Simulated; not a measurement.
## SnClF (space group Pnma, No. 62)

```yaml
crystal:
  lattice:
    - [6.13854, 0.00000, 0.00000]
    - [0.00000, 4.28718, 0.00000]
    - [0.00000, 0.00000, 10.00819]
  atoms:
    - { symbol: Sn, position: [0.78185, 0.75000, 0.91273] }
    - { symbol: Sn, position: [0.21815, 0.25000, 0.08727] }
    - { symbol: Sn, position: [0.71815, 0.25000, 0.41273] }
    - { symbol: Sn, position: [0.28185, 0.75000, 0.58727] }
    - { symbol: Cl, position: [0.59308, 0.75000, 0.14063] }
    - { symbol: Cl, position: [0.40692, 0.25000, 0.85937] }
    - { symbol: Cl, position: [0.90692, 0.25000, 0.64063] }
    - { symbol: Cl, position: [0.09308, 0.75000, 0.35937] }
    - { symbol: F, position: [0.60652, 0.75000, 0.48152] }
    - { symbol: F, position: [0.39348, 0.25000, 0.51848] }
    - { symbol: F, position: [0.89348, 0.25000, 0.98152] }
    - { symbol: F, position: [0.10652, 0.75000, 0.01848] }
```

The values are results of PBEsol (PAW; 420 eV plane waves; spin-orbit coupling left out), earlier PAW set, not measurements. Settings: 5×6×3 k-points, 0.05 eV Fermi–Dirac smearing.

| Item | Result |
|---|---|
| Volume per atom | 21.95 Å³ |
| Density | 4.37 g/cm³ |
| Band gap | 3.17 eV, direct at Y–Γ (33 % along) |
| Electron mass | 0.51 mₑ along a, 0.48 mₑ along b, 1.5 mₑ along c |
| Total energy | -2604.401 eV/atom (σ→0; compares only within this code and set-up) |

Effective masses come from finite differences of ±0.01 Å⁻¹. No phonon test of stability was made.
